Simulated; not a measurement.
An input for rock-salt TaN (1 1 1) on wurtzite GaN (1 0 0) (film strained to the substrate, faces as cut):

Input:
```yaml
crystal:
  lattice:
    - [5.243097, 0.0, 0.044992828]
    - [0.0, 3.218477, -0.001212875]
    - [-0.206763941, -1.619291667, 26.401699656]
  atoms:
    - { symbol: Ga, position: [0.528645971, 0.248131713, 0.036573012] }
    - { symbol: Ga, position: [0.033501704, 0.292773973, 0.111498284] }
    - { symbol: N, position: [0.913516201, 0.248821167, 0.042993137] }
    - { symbol: N, position: [0.408720792, 0.294184829, 0.112394726] }
    - { symbol: Ga, position: [0.532816729, 0.81153089, 0.146452201] }
    - { symbol: Ga, position: [0.032460348, 0.848373724, 0.217426021] }
    - { symbol: N, position: [0.910018621, 0.81138542, 0.147545291] }
    - { symbol: N, position: [0.407837333, 0.848700637, 0.217219462] }
    - { symbol: Ga, position: [0.530984117, 0.366341387, 0.252212175] }
    - { symbol: Ga, position: [0.028257859, 0.401967305, 0.322438786] }
    - { symbol: N, position: [0.906440772, 0.3660293, 0.252219932] }
    - { symbol: N, position: [0.403766203, 0.402156293, 0.322637089] }
    - { symbol: Ga, position: [0.527687756, 0.919636025, 0.357101413] }
    - { symbol: Ga, position: [0.028301893, 0.955107184, 0.427654336] }
    - { symbol: N, position: [0.903091258, 0.919844003, 0.357692202] }
    - { symbol: N, position: [0.403012839, 0.954321419, 0.42736774] }
    - { symbol: Ga, position: [0.524165474, 0.471902114, 0.462884271] }
    - { symbol: Ga, position: [0.032213138, 0.510454641, 0.532537747] }
    - { symbol: N, position: [0.90055484, 0.472824749, 0.461770038] }
    - { symbol: N, position: [0.400560149, 0.499003189, 0.532179771] }
    - { symbol: N, position: [0.642897252, 0.028839055, 0.626792925] }
    - { symbol: N, position: [0.125778066, 0.534273298, 0.638965093] }
    - { symbol: N, position: [0.274844804, 0.079196316, 0.727497442] }
    - { symbol: N, position: [0.791960464, 0.576664384, 0.724784627] }
    - { symbol: N, position: [0.952367549, 0.127498233, 0.820460461] }
    - { symbol: N, position: [0.473458598, 0.624448867, 0.819481048] }
    - { symbol: N, position: [0.648105439, 0.176843537, 0.915514042] }
    - { symbol: N, position: [0.125175757, 0.678484513, 0.917301922] }
    - { symbol: Ta, position: [0.456386287, 0.519324097, 0.605153501] }
    - { symbol: Ta, position: [0.96189652, 0.055059456, 0.678707678] }
    - { symbol: Ta, position: [0.141257588, 0.601833758, 0.774773349] }
    - { symbol: Ta, position: [0.614728919, 0.094291625, 0.766168369] }
    - { symbol: Ta, position: [0.800359812, 0.651337393, 0.866609883] }
    - { symbol: Ta, position: [0.298388869, 0.152930192, 0.869134506] }
    - { symbol: Ta, position: [0.464502362, 0.700967353, 0.958609532] }
    - { symbol: Ta, position: [0.974764667, 0.206010803, 0.969383389] }
basis:
  ecutwfc: 420
  ecutrho_ratio: 4
  xc_grid: 2
kpoints:
  mp_grid: { grid: [6, 10, 1] }
hamiltonian:
  xc: pbe
  dispersion: none
  pseudopotentials: { kind: paw }
scf:
  n_extra_bands: 43
  occupations: { method: fermi_dirac, width: 0.05 }
output:
  forces: true
  stress: true
  eigenstates:
    kpoints:
      - [0, 0, 0]
      - [0.5, 0, 0]
      - [0, 0.5, 0]
      - [0.5, 0.5, 0]
    e_range: [-3.5, 3.5]
    localisation: true
relax:
  f_tol: 0.04
  max_steps: 70
  cell: { fix: [a, b, gamma], stress_tol: 0.3 }
```

Level of theory: PBE (plane waves to 420 eV, PAW). Spin–orbit coupling is left out; the runs are not spin-polarised. Its k-point mesh 6×10×1, Fermi–Dirac width 0.05 eV.

Write the closing report of this run, without the band table and long remarks, to eight decimals at most.


```
SCF converged after 5 iterations
Free energy (F): -124220.046230 eV
Harris-Foulkes:  -124220.046230 eV  (|F-HF|=1.62e-9)
Internal energy: -124219.992209 eV  (E = F + TS)
E sigma→0 (E₀):  -124220.019220 eV
Entropy (-TS):   -0.054021 eV (-1.501 meV/atom)
Fermi energy:    13.182243 eV
--- Per-component energies (eV) ---
  E_band       = -1098.485523
  E_kinetic    = 6433.418133
  E_local      = -29553.627318  (includes V_loc(G=0)·N_el)
  E_nonlocal   = 5218.609277
  E_hartree    = 12902.919923
  E_xc         = -3513.852614
  E_vxc        = -3581.023015  (∫ρ·V_xc dr)
  E_paw        = -89388.692167  (= ΣΔE_a)
  E_vpaw       = -5421.704854  (= ΣTr[D̂ρ^β])
  E_aug_tail   = 0.002447  (compensation charges beyond the density's cutoff)
  E_ewald      = -26318.769889
  E_smearing   = -0.054021  (= −TS)
  E_closure    = 0.000000  (closes the sum)
  Σ components = -124220.046230   (vs F -124220.046230, Δ=0.00e0)
--- Forces (eV/Å), atoms counted from 1 ---
  atom   1  Ga     0.00136637    -0.00126754     0.01234709
  atom   2  Ga     0.01335438    -0.00042814    -0.00362494
  atom   3  N     -0.00910076     0.00039477    -0.01604905
  atom   4  N     -0.00051295     0.00010050    -0.00186075
  atom   5  Ga     0.00065986    -0.00000498    -0.00596119
  atom   6  Ga     0.00096051    -0.00001144     0.00317844
  atom   7  N     -0.00508931    -0.00005039    -0.00443876
  atom   8  N      0.00057397     0.00005739     0.00220567
  atom   9  Ga     0.00172251     0.00001951    -0.00488849
  atom  10  Ga     0.00058977     0.00008505    -0.00202768
  atom  11  N      0.00088415    -0.00013026     0.00033863
  atom  12  N     -0.00083705    -0.00003018     0.01066943
  atom  13  Ga     0.00093526     0.00015078    -0.00123283
  atom  14  Ga    -0.00178486     0.00120038    -0.00775132
  atom  15  N      0.00088990    -0.00002370     0.00845465
  atom  16  N      0.00130151     0.00078605     0.00732315
  atom  17  Ga    -0.00903330    -0.00169273     0.01257184
  atom  18  Ga    -0.00410992     0.00239818    -0.00226625
  atom  19  N      0.00485315    -0.00282551    -0.00234423
  atom  20  N      0.00774291    -0.00069575    -0.00825260
  atom  21  N      0.00308333     0.00115652    -0.00624751
  atom  22  N      0.00368903     0.00187986    -0.01812569
  atom  23  N     -0.00909145     0.00187215     0.00583997
  atom  24  N     -0.00222774     0.00055024     0.01704018
  atom  25  N      0.01484867    -0.00062768    -0.00421790
  atom  26  N      0.00327193     0.00056464     0.00522454
  atom  27  N     -0.01499232     0.00027222     0.00291690
  atom  28  N      0.03396403     0.00018919    -0.01039740
  atom  29  Ta     0.00188804    -0.00151844    -0.01804728
  atom  30  Ta     0.00008511    -0.00291282    -0.00884126
  atom  31  Ta     0.02788443     0.00015519     0.03990395
  atom  32  Ta    -0.02939171     0.00126654     0.03587072
  atom  33  Ta    -0.03259597    -0.00463587    -0.01356036
  atom  34  Ta    -0.01019796     0.00159417    -0.00798863
  atom  35  Ta     0.01775093     0.00246922    -0.01891166
  atom  36  Ta    -0.01333064    -0.00030714     0.00314419
  max |Σ_I F_I| component: 6.43e-6 eV/Å
--- Stress (GPa, compression-positive) ---
        1.742420       0.006789       0.060703
        0.006789      -2.701974       0.000937
        0.060703       0.000937      -0.083153
  P = ⅓ Tr σ = -0.3476 GPa (-3.476 kbar)
--- Relaxed structure (10 steps of the walk, 7 accepted, 1 SCFs on fresh bases) ---
  F+E_penalty+E_count = -124220.04623020 eV   max|allowed force component| = 3.990e-2 eV/Å   (the final SCF, on the basis selected at the relaxed cell)
  cell:  # Å, volume = 445.6760 Å³
    - [5.24278340, 6.86784334e-6, 0.07288858]
    - [-9.45317713e-6, 3.21847721, -0.00037199]
    - [-0.06636918, -1.61238950, 26.41160350]
  atoms:
    - { symbol: Ga, position: [0.51577727, 0.24861109, 0.03972651] }
    - { symbol: Ga, position: [0.03838494, 0.28540336, 0.11293477] }
    - { symbol: N, position: [0.92459440, 0.25111036, 0.04475493] }
    - { symbol: N, position: [0.41552337, 0.28437423, 0.11092113] }
    - { symbol: Ga, position: [0.53975589, 0.80224873, 0.14653294] }
    - { symbol: Ga, position: [0.03408029, 0.83810209, 0.21797127] }
    - { symbol: N, position: [0.91480344, 0.80286756, 0.14773049] }
    - { symbol: N, position: [0.41099962, 0.83749118, 0.21677929] }
    - { symbol: Ga, position: [0.53205973, 0.35549460, 0.25265168] }
    - { symbol: Ga, position: [0.02742700, 0.39084798, 0.32311813] }
    - { symbol: N, position: [0.90862468, 0.35549394, 0.25262057] }
    - { symbol: N, position: [0.40426068, 0.39068910, 0.32282675] }
    - { symbol: Ga, position: [0.52525094, 0.90864540, 0.35860405] }
    - { symbol: Ga, position: [0.02136893, 0.94355589, 0.42817065] }
    - { symbol: N, position: [0.90176380, 0.90819801, 0.35768041] }
    - { symbol: N, position: [0.39678609, 0.94390021, 0.42883379] }
    - { symbol: Ga, position: [0.51719137, 0.46197407, 0.46475203] }
    - { symbol: Ga, position: [0.00335320, 0.49610324, 0.53461245] }
    - { symbol: N, position: [0.89233474, 0.46066723, 0.46216374] }
    - { symbol: N, position: [0.38282481, 0.49624845, 0.53374811] }
    - { symbol: N, position: [0.67879755, 0.04036765, 0.62384334] }
    - { symbol: N, position: [0.15762066, 0.54752185, 0.63848887] }
    - { symbol: N, position: [0.28690000, 0.09310403, 0.72944183] }
    - { symbol: N, position: [0.79409037, 0.58820577, 0.72022770] }
    - { symbol: N, position: [0.94249318, 0.13878700, 0.81845224] }
    - { symbol: N, position: [0.46565298, 0.63800234, 0.81962576] }
    - { symbol: N, position: [0.63514154, 0.18513705, 0.91208665] }
    - { symbol: N, position: [0.10987442, 0.68809466, 0.91901450] }
    - { symbol: Ta, position: [0.49063811, 0.52990052, 0.60278067] }
    - { symbol: Ta, position: [0.98368615, 0.06707565, 0.67621381] }
    - { symbol: Ta, position: [0.12368549, 0.61543073, 0.77314475] }
    - { symbol: Ta, position: [0.63340624, 0.10941693, 0.76356539] }
    - { symbol: Ta, position: [0.81478849, 0.66425455, 0.86811743] }
    - { symbol: Ta, position: [0.28104898, 0.16179826, 0.86737640] }
    - { symbol: Ta, position: [0.45685481, 0.70615780, 0.95546192] }
    - { symbol: Ta, position: [0.94158279, 0.21621134, 0.97516043] }
```

Cost: very roughly 50 core-minutes.
